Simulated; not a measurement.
The parent structure is ZrO$_{2}$ (space group P4_2/nmc, No. 137; a = 3.584 Å, c = 5.177 Å).

One thing is altered: a hydrostatic pressure of 4.5 GPa.

Levels (PAW): PBEsol (420 eV, scalar-relativistic without spin-orbit coupling); HSE06 (420 eV, scalar-relativistic without spin-orbit coupling).

The geometry is relaxed with PBEsol.

| Quantity | Value |
|---|---|
| PBEsol band gap | 4.00 eV |

What does HSE06 give at this geometry for the band gap?

The band gap grows by 1.72 eV, from 4.00 eV to 5.72 eV.

Single points use the geometry relaxed with PBEsol. The hybrid gap comes from the SCF mesh plus the semilocal run's edge points and a few special points and is an upper bound. Load acts through the strain it causes; cell and atoms are relaxed under it. No phonon test of stability was made. This is not the structure that ZrO2 has at room temperature and ambient pressure.
